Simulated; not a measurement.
Data:

```
Au
1.0
    2.91833     0.00000     0.00000
    0.00000     2.91833     0.00000
    1.45916    -1.45916     2.00545
Au
1
Direct
  0.00000   0.00000   0.00000
```

A single point on Au with a change (biaxial strain +1.07 %, plane normal [001], relaxed out of plane), its geometry relaxed with PBEsol without spin-orbit coupling.

Calculations: PBEsol/PAW, spin-orbit coupling included. Γ-centred 20×20×20 mesh, Fermi–Dirac width 0.05 eV.

**Question.** What is the computed band gap?

**Answer.** Zero.

**Question.** What pressure does the calculation give?

**Answer.** -2.0 GPa.

The single point uses the geometry relaxed with PBEsol without spin-orbit coupling, so part of the pressure comes from switching the coupling on at fixed cell, and the out-of-plane stress is no longer zero. Whether these cells are dynamically stable was not tested. The cell was made from Au in the fcc (Cu type) structure (space group Fm-3m, No. 225) by this change: biaxial strain +1.07 %, plane normal [001], relaxed out of plane.
